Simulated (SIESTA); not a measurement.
Short convergence ladders for MgH2 (P4_2/mnm, 6 atoms in the cell)

```yaml
crystal:
  lattice:
    - [4.53356, 0.00000, 0.00000]
    - [0.00000, 4.53356, 0.00000]
    - [0.00000, 0.00000, 3.02906]
  atoms:
    - { symbol: Mg, position: [0.00000, 0.00000, 0.00000] }
    - { symbol: Mg, position: [0.50000, 0.50000, 0.50000] }
    - { symbol: H, position: [0.30400, 0.30400, 0.00000] }
    - { symbol: H, position: [0.80400, 0.19600, 0.50000] }
    - { symbol: H, position: [0.19600, 0.80400, 0.50000] }
    - { symbol: H, position: [0.69600, 0.69600, 0.00000] }
```

Base method: GGA PBE, numerical atomic orbitals TZP, PseudoDojo PBE standard norm-conserving potentials (rewritten from UPF to PSML) (SIESTA).

Base settings: XC.functional = GGA; XC.authors = PBE; potentials = PseudoDojo PBE standard; PAO.BasisSize = TZP; PAO.EnergyShift = 0.005 Ry; MeshCutoff = 400 Ry; kgrid.MonkhorstPack = 3 3 4; OccupationFunction = FD; ElectronicTemperature = 0.01 eV; MaxSCFIterations = 150.

Core times come from one kind of shared machine, to one figure; runs under 30 s give none.

**The force threshold of a relaxation**

On MgH2 (Cmm2, 6 atoms in the cell): one atom moved by 0.15 angstrom.

In this ladder: MD.TypeOfRun = FIRE; MD.Steps = 40. The threshold applies to each component of a force, while the table gives the length of the force vector, which can be larger.

The mesh stays at the base's, so the ladder's end is converged at best in this setting alone.

Only quantities that move along the ladder and can be compared are tabulated; the gap is left out on so coarse a mesh.

```tsv
MD.MaxForceTol	free energy less the last step's (meV/atom)	largest force left (eV/Å)	relaxation steps	core time / last (rough)
0.2 eV/Ang	0.47	0.0982	5	0.3
0.1 eV/Ang	0.47	0.0982	5	0.2
0.05 eV/Ang	0.32	0.0744	8	0.3
0.03 eV/Ang	0.15	0.0318	11	0.4
0.02 eV/Ang	0.00	0.0197	28	1
```

Coarsest MD.MaxForceTol in the ladder that leaves no force above 0.02 eV/Å: 0.02 eV/Ang.

Coarsest MD.MaxForceTol that holds the free energy within 0.2 meV/atom: not settled: the last two steps still differ by 0.15 meV/atom, over half the tolerance, so the ladder does not show it.

Two neighbours can agree and both be off: 0.2 eV/Ang and 0.1 eV/Ang differ by 0.00 meV/atom in the free energy, yet lie about 0.47 meV/atom from the last step.

**The size of the supercell around a displaced atom**

On MgH2 (P4_2/mnm, 12 atoms in the cell), and larger cells.

Steps: 2 x 1 x 1 supercell, one H atom moved by 0.02 angstrom along z; 2 x 2 x 1 supercell, one H atom moved by 0.02 angstrom along z; 2 x 2 x 2 supercell, one H atom moved by 0.02 angstrom along z. The mesh is thinned roughly in proportion. Only the last step doubles the cell along z, the direction of the move.

Only quantities that move along the ladder and can be compared are tabulated.

| atoms | largest change of a force by the displacement (eV/Å) | core time / last (rough) |
|---|---|---|
| 12 | 0.0689 | 0.2 |
| 24 | 0.0689 | 0.6 |
| 48 | 0.0797 | 1 |

Smallest size that holds the largest change of a force by the displacement within 0.005 eV/Å: not settled: the last two steps still differ by 0.011 eV/Å, over half the tolerance, so the ladder does not show it.

On the base run: the starting cell has typed, rounded lattice constants, without a prior relaxation at this level. Its lattice was rescaled by up to half a per cent. Values carry the incompleteness of an atom-centred basis.

Left out of this page: 4 runs of the series failed or unconverged.
